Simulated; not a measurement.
Consider this model of molten Al28O42W. The frame is taken from the liquid, at a set temperature of 3000 K (mean kinetic temperature of the stretch 3025 K), run with the CHGNet potential and a short-range wall. O atoms were pushed apart under 1.9 Å during the dynamics, to hinder bonds among them. The volume is set by the preparation, not predicted. It is a model cell: composition and starting density were chosen by hand, and all elements were melted together. Formal charges leave 6 electrons over. Levels lie close to the Fermi energy in this frame, and no moments were tried. The stretch lasted under a few ps.

```yaml
crystal:
  lattice:
    - [9.20718, 0.00000, 0.00000]
    - [0.00000, 9.20718, 0.00000]
    - [0.00000, 0.00000, 9.20718]
  atoms:
    - { symbol: Al, position: [0.60230, 0.64175, 0.55534] }
    - { symbol: Al, position: [0.50307, 0.63235, 0.99883] }
    - { symbol: Al, position: [0.49671, 0.03545, 0.43927] }
    - { symbol: Al, position: [0.95525, 0.98896, 0.08271] }
    - { symbol: Al, position: [0.11681, 0.43369, 0.37868] }
    - { symbol: Al, position: [0.53213, 0.15038, 0.84393] }
    - { symbol: Al, position: [0.92193, 0.56537, 0.09460] }
    - { symbol: Al, position: [0.96399, 0.86983, 0.56520] }
    - { symbol: Al, position: [0.61069, 0.05478, 0.16688] }
    - { symbol: Al, position: [0.09380, 0.73286, 0.24046] }
    - { symbol: Al, position: [0.88273, 0.12128, 0.78718] }
    - { symbol: Al, position: [0.63141, 0.29409, 0.60413] }
    - { symbol: Al, position: [0.22910, 0.02476, 0.64123] }
    - { symbol: Al, position: [0.23276, 0.43125, 0.09999] }
    - { symbol: Al, position: [0.23269, 0.12956, 0.28795] }
    - { symbol: Al, position: [0.20754, 0.18582, 0.90687] }
    - { symbol: Al, position: [0.78641, 0.30066, 0.02677] }
    - { symbol: Al, position: [0.07117, 0.79310, 0.82101] }
    - { symbol: Al, position: [0.33057, 0.39305, 0.75371] }
    - { symbol: Al, position: [0.89318, 0.51894, 0.78323] }
    - { symbol: Al, position: [0.43536, 0.86595, 0.78857] }
    - { symbol: Al, position: [0.72094, 0.78188, 0.23975] }
    - { symbol: Al, position: [0.75927, 0.83093, 0.95254] }
    - { symbol: Al, position: [0.95366, 0.19597, 0.57065] }
    - { symbol: Al, position: [0.23572, 0.92146, 0.05278] }
    - { symbol: Al, position: [0.39822, 0.67875, 0.30047] }
    - { symbol: Al, position: [0.86527, 0.59318, 0.51553] }
    - { symbol: Al, position: [0.27461, 0.61918, 0.58857] }
    - { symbol: O, position: [0.81638, 0.40105, 0.16673] }
    - { symbol: O, position: [0.53131, 0.86078, 0.64428] }
    - { symbol: O, position: [0.19094, 0.60408, 0.41022] }
    - { symbol: O, position: [0.75538, 0.57169, 0.67400] }
    - { symbol: O, position: [0.91813, 0.64555, 0.29365] }
    - { symbol: O, position: [0.21439, 0.36717, 0.92805] }
    - { symbol: O, position: [0.52330, 0.17812, 0.30618] }
    - { symbol: O, position: [0.43174, 0.69280, 0.48019] }
    - { symbol: O, position: [0.56404, 0.98515, 0.98675] }
    - { symbol: O, position: [0.00197, 0.07404, 0.43498] }
    - { symbol: O, position: [0.06107, 0.48746, 0.17016] }
    - { symbol: O, position: [0.27868, 0.78742, 0.19065] }
    - { symbol: O, position: [0.34192, 0.56736, 0.01783] }
    - { symbol: O, position: [0.56657, 0.28654, 0.02306] }
    - { symbol: O, position: [0.51921, 0.34817, 0.74443] }
    - { symbol: O, position: [0.81835, 0.25660, 0.65292] }
    - { symbol: O, position: [0.06862, 0.71783, 0.05465] }
    - { symbol: O, position: [0.79698, 0.11980, 0.13436] }
    - { symbol: O, position: [0.84997, 0.83330, 0.12070] }
    - { symbol: O, position: [0.27402, 0.11182, 0.09259] }
    - { symbol: O, position: [0.53602, 0.10378, 0.63191] }
    - { symbol: O, position: [0.76622, 0.74026, 0.46877] }
    - { symbol: O, position: [0.04055, 0.61322, 0.73918] }
    - { symbol: O, position: [0.21011, 0.30217, 0.28099] }
    - { symbol: O, position: [0.58133, 0.73973, 0.87824] }
    - { symbol: O, position: [0.05396, 0.12795, 0.71052] }
    - { symbol: O, position: [0.31324, 0.01680, 0.45334] }
    - { symbol: O, position: [0.08479, 0.98028, 0.22091] }
    - { symbol: O, position: [0.93337, 0.35917, 0.88992] }
    - { symbol: O, position: [0.16469, 0.82620, 0.62769] }
    - { symbol: O, position: [0.95629, 0.44231, 0.53472] }
    - { symbol: O, position: [0.61590, 0.42112, 0.47164] }
    - { symbol: O, position: [0.84542, 0.64190, 0.91967] }
    - { symbol: O, position: [0.41588, 0.49536, 0.29363] }
    - { symbol: O, position: [0.60393, 0.92346, 0.31350] }
    - { symbol: O, position: [0.26859, 0.38529, 0.58401] }
    - { symbol: O, position: [0.87893, 0.88392, 0.74005] }
    - { symbol: O, position: [0.24495, 0.88469, 0.85060] }
    - { symbol: O, position: [0.58430, 0.66381, 0.17696] }
    - { symbol: O, position: [0.01823, 0.08046, 0.94258] }
    - { symbol: O, position: [0.31534, 0.17978, 0.76639] }
    - { symbol: O, position: [0.72315, 0.09262, 0.84850] }
    - { symbol: W, position: [0.59998, 0.37777, 0.25300] }
```

Method: PBE, scalar-relativistic without spin-orbit coupling (plane waves to 420 eV, PAW). Sampling: the zone centre alone; Fermi-Dirac width 0.1 eV; no spin polarisation. One k-point is coarse where levels lie close to the Fermi energy, as here: forces can move by some tenths of an eV/Å on a denser mesh.

Task: What static pressure (without the ions' kinetic part) does the frame have on this sampling and cutoff?

Result: 7.51 GPa

Task: Give the forces on the atoms.

Result: 
| atom | Fx | Fy | Fz |
|---|---|---|---|
| Al1 | -0.01 | 1.53 | 1.92 |
| Al2 | 1.48 | -1.26 | 1.32 |
| Al3 | 2.44 | -0.70 | 4.02 |
| Al4 | -1.91 | 2.18 | 4.43 |
| Al5 | -1.23 | 0.44 | 1.91 |
| Al6 | 1.99 | 1.43 | -0.25 |
| Al7 | -2.16 | 1.79 | -1.15 |
| Al8 | 0.07 | 0.69 | -1.73 |
| Al9 | 0.30 | 2.09 | -1.74 |
| Al10 | 0.07 | -0.22 | 2.10 |
| Al11 | 1.33 | -0.67 | 3.31 |
| Al12 | -0.77 | -1.74 | 1.44 |
| Al13 | -0.07 | 0.61 | -1.46 |
| Al14 | 0.73 | 1.35 | 1.32 |
| Al15 | -1.32 | -5.44 | 0.52 |
| Al16 | -4.68 | -1.65 | 4.14 |
| Al17 | -1.07 | -4.68 | -4.39 |
| Al18 | -1.18 | -3.12 | -0.51 |
| Al19 | 0.99 | 0.51 | 1.09 |
| Al20 | -0.09 | -2.36 | 1.65 |
| Al21 | 1.29 | -2.47 | 3.11 |
| Al22 | 0.04 | -1.79 | 5.97 |
| Al23 | -2.66 | -1.60 | -5.45 |
| Al24 | 5.29 | 1.88 | -7.93 |
| Al25 | -0.15 | -0.78 | 2.09 |
| Al26 | -0.58 | 0.05 | -1.64 |
| Al27 | 1.13 | 0.52 | -2.06 |
| Al28 | -0.49 | -0.57 | -0.02 |
| O29 | -2.29 | 3.34 | 3.27 |
| O30 | 1.15 | -1.29 | -3.24 |
| O31 | -0.84 | 2.14 | -1.47 |
| O32 | -2.72 | -0.02 | -1.76 |
| O33 | -0.86 | 1.33 | -0.63 |
| O34 | 0.25 | -0.70 | -1.66 |
| O35 | 0.27 | 0.33 | -0.70 |
| O36 | 0.77 | -0.21 | 0.74 |
| O37 | -2.69 | -1.06 | 1.61 |
| O38 | -0.68 | -0.32 | 2.31 |
| O39 | 5.86 | -3.03 | 1.93 |
| O40 | 2.22 | 0.58 | 1.20 |
| O41 | -1.27 | -0.41 | 0.43 |
| O42 | 1.90 | -0.13 | 0.96 |
| O43 | 0.44 | 0.48 | 2.08 |
| O44 | -5.13 | 0.20 | 1.66 |
| O45 | 0.25 | 1.92 | -3.42 |
| O46 | 0.11 | -0.46 | -0.22 |
| O47 | -1.66 | 1.77 | -1.34 |
| O48 | 1.08 | -0.69 | -2.12 |
| O49 | 1.49 | 2.72 | -2.89 |
| O50 | -3.33 | 1.75 | -0.91 |
| O51 | 3.03 | 2.42 | -0.76 |
| O52 | -0.28 | 2.88 | -0.47 |
| O53 | 0.47 | 1.15 | -0.03 |
| O54 | 3.35 | -0.41 | -1.99 |
| O55 | -2.32 | 1.52 | -1.02 |
| O56 | 1.33 | -1.68 | -1.38 |
| O57 | -2.91 | -0.49 | 1.26 |
| O58 | -1.52 | 2.09 | -1.02 |
| O59 | 3.82 | -4.16 | -2.83 |
| O60 | 0.78 | 1.99 | -1.37 |
| O61 | -1.49 | 0.63 | 3.70 |
| O62 | 1.75 | -4.22 | -2.09 |
| O63 | 0.08 | -0.02 | -0.96 |
| O64 | -1.91 | 1.73 | -2.43 |
| O65 | 1.89 | 0.34 | 1.49 |
| O66 | 1.33 | 1.35 | 3.00 |
| O67 | 0.35 | 0.59 | -0.16 |
| O68 | 1.73 | 0.72 | -0.61 |
| O69 | 1.81 | -3.27 | -1.40 |
| O70 | -1.88 | 0.82 | 1.25 |
| W71 | -2.49 | 1.78 | -0.01 |
(forces in eV/Å)
